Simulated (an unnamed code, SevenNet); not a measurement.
For antifluorite K₂Te, the machine-learned potential SevenNet-0 (trained on PBE and PBE+U data) gives:

- lattice parameter a: 8.254 Å
- formation enthalpy: -1.064 eV/atom

**Question.** What does PBE0 (PAW; the unnamed code) give for the same quantities?

**Answer.** 
- lattice constant a: 8.192 Å (decreases by 0.8 %)
- formation enthalpy: -1.170 eV/atom (moves by -0.106 eV/atom)

Changes are worked out from the printed values.

Unless a cell is named, each level is at its own relaxed cell (SevenNet-0 46.86, PBE0 45.81 Å³/atom).

Levels without +SOC leave out spin–orbit coupling, which shifts energies and cells of such heavy elements.

Caveats: the relaxation could not lower the start's symmetry, so the cell can be a saddle point above a distorted one (SevenNet-0, PBE0). The unnamed code's density-functional and Hartree–Fock values are scalar-relativistic unless marked +SOC, with PAW data made under PBE.
